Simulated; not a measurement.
**MgO: band gap against strain**

MgO (rock salt, Fm-3m, 9.290 Å³/atom and stress up to 0.01 GPa in the relaxed cell, cube axes along x, y and z) under a strain ε along a cube axis (axis z), the other axes held. r2SCAN in a plane-wave DFT program (PAW, default set), 500 eV, 13×13×13 Γ-centred mesh, Fermi-Dirac smearing 0.05 eV; ions are relaxed, or left where forces stay under 0.02 eV/Å, within the symmetry of each cell. Gaps are the smallest over the k-mesh and a band path, without spin-orbit coupling; in all rows the valence edge lies at Γ and the conduction edge at Γ.

Here s stands for strain and Eg for gap.

| strain (%) | gap (eV) |
|---|---|
| 0.00 | 5.684 |
| 0.50 | 5.626 |
| 1.00 | 5.569 |
| 1.50 | 5.511 |
| 3.00 | ? |

The 4 complete rows are fitted with a straight line, Eg against s. Means: s 0.75000, Eg 5.5975. About the means, the sum of products is -0.14400 and the sum of squares of s is 1.2500; the slope is their ratio. Least squares gives Eg = 5.6839 - 0.11520·s. Residuals (row less fit): 0.0001, -0.0003, 0.0003, -0.0001; standard error 0.0003 (degrees of freedom: 2). Over these rows the gap moves by -11.52 ± 0.03 eV per unit strain.

### Question
Predict the withheld Eg at s = 3.00 from the fit, and compare with the calculation.

### Answer
Eg = 5.6839 - 0.11520 × 3.0 = 5.3383 eV. The calculation gives 5.343 eV, 0.0047 eV above the prediction (1.4 % of the range of Eg in the table). The row lies outside the fitted rows, so this is an extrapolation. The scatter of the fitted rows lies at the last printed digit.

A polynomial of degree 2 through the 6 other runs of the series gives 5.342 there, so most of the miss is curvature that the fit leaves out. Rows are the converged runs of the series near zero and its far end; series whose fitted rows scatter by over a few per cent of the range, as at a crossing or softening among them, aren't shown in this form, nor equations of state whose B0' disagrees with the runs' pressures. Most that stay on the fit to the last digits aren't either.
